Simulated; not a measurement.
**Amorphous carbon (C₉₆)**

It comes from a melt-quench run on a machine-learned potential (CHGNet), relaxed afterwards by DFT. The hot cell started wider than the set density and was brought back towards it in steps. It is the lowest in DFT energy of 2 quenches. It is a model cell: composition and starting density were chosen by hand, and all elements were melted together. No dispersion term was used. It was annealed in between by ab initio MD, 161 steps of 1.0 fs from 2475 K.

Level of theory: PBE, scalar-relativistic without spin-orbit coupling (plane waves to 420 eV, PAW). Geometry, pressure, stress and energy are those of the PBE run. Its sampling: a 2×2×2 Γ-centred mesh; Fermi-Dirac width 0.01 eV; collinear spin, started from moments on atoms (at the end a net moment of 1.5 μB, with unpaired spins of both signs, a broken-symmetry state; no other order was tried). In the spin-polarised cell the level spacing at the Fermi energy can part levels of unlike spin. The levels at the Fermi energy are partly filled. A closed spacing in one fast-quenched cell at PBE doesn't show the material to be a metal.

| Property | Result |
|---|---|
| Number of atoms in the cell | 96 |
| Density (held, not predicted) | 1.89 g/cm³ |
| Volume per atom | 10.54 Å^3 |
| Pressure on a 2×2×2 Γ-centred mesh | 0.55 GPa |
| Largest force and stress component on that mesh (the relaxation ran on one k-point at (1/4, 1/4, 1/4)) | 0.33 eV/Å and 0.7 GPa |
| Energy relative to graphite (lowest mix at this level among the phases computed, not always the ambient ones) | 0.640 eV/atom |
| Level spacing at the Fermi energy on a 2×2×2 Γ-centred mesh (PBE) | within the smearing (under twice its width) |
| Net moment | 1.50 μB (unpaired spins of both signs, a broken-symmetry state) |

Cut-offs for bonds: C-C 1.76 Å.

The mean coordination of C is 2.92 (12 with 2, 80 with 3, 4 with 4) and the mean C-C bond is 1.435 Å (spread 0.063 Å, 140 counted). The bond angle at C comes out as mean 119.6°, spread 11.8°.

Its density started from a set value of 1.89 g/cm³. Cooling (nominally 410 K/ps over its main leg) ran many orders faster than in experiment, which tends to leave more defects and strain. A cell of this size samples the disorder only roughly. The volume was held where the preparation left it and the shape relaxed, at a PBE pressure of 0.5 GPa. Stress components on the final sampling reach 0.7 GPa. On a 2×2×2 Γ-centred mesh force components of up to 0.33 eV/Å stay, since the relaxation ran on one k-point at (1/4, 1/4, 1/4).
